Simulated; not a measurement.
Reference: Pt (Fm-3m), PBEsol, DFPT electron-phonon coupling, linearised Boltzmann equation (plane waves, PAW, scalar-relativistic); geometry: relaxed with this functional, without spin-orbit coupling.

```xyz
1
Lattice="0.0000 1.9586 1.9586 1.9586 0.0000 1.9586 1.9586 1.9586 0.0000" Properties=species:S:1:pos:R:3 pbc="T T T"
Pt     0.0000     0.0000     0.0000
```

The resistivity at 300 K is 7.5 μΩ·cm and the electron-phonon coupling λ is 0.50. The logarithmic mean phonon energy comes out as 10.5 meV.

Question: Replace Pt by Ca on the same sites and relax. What happens?

Answer: Ca (Fm-3m): volume per atom 15.0 to 40.5 Å³; resistivity at 300 K rises (7.5 μΩ·cm to 9.7 μΩ·cm); electron-phonon coupling λ falls (0.50 to 0.144); logarithmic mean phonon energy stays about the same (10.5 meV to 11.5 meV). The rise in resistivity is a miss of this calculation: measured at room temperature, Ca conducts better than Pt.

Question: Replace Pt by Al on the same sites and relax. What happens?

Answer: Al (Fm-3m): volume per atom 15.0 to 16.1 Å³; resistivity at 300 K falls (7.5 μΩ·cm to 2.3 μΩ·cm); electron-phonon coupling λ falls (0.50 to 0.40); logarithmic mean phonon energy rises (10.5 meV to 25 meV).

Question: Replace Pt by Cu on the same sites and relax. What happens?

Answer: Cu (Fm-3m): volume per atom 15.0 to 11.3 Å³; resistivity at 300 K falls (7.5 μΩ·cm to 1.66 μΩ·cm); electron-phonon coupling λ falls (0.50 to 0.119); logarithmic mean phonon energy rises (10.5 meV to 19.1 meV).

Moves up to 10 % count as about the same. Metals; harmonic phonons alone scatter; means over directions. Halving the electron mesh moves these values by up to 7 %; q meshes are mostly untested. Some of the runs warned that the eigensolver left states short of its tolerance. Spin-orbit coupling is left out.

The missing spin-orbit coupling matters most for Pt (Fm-3m).
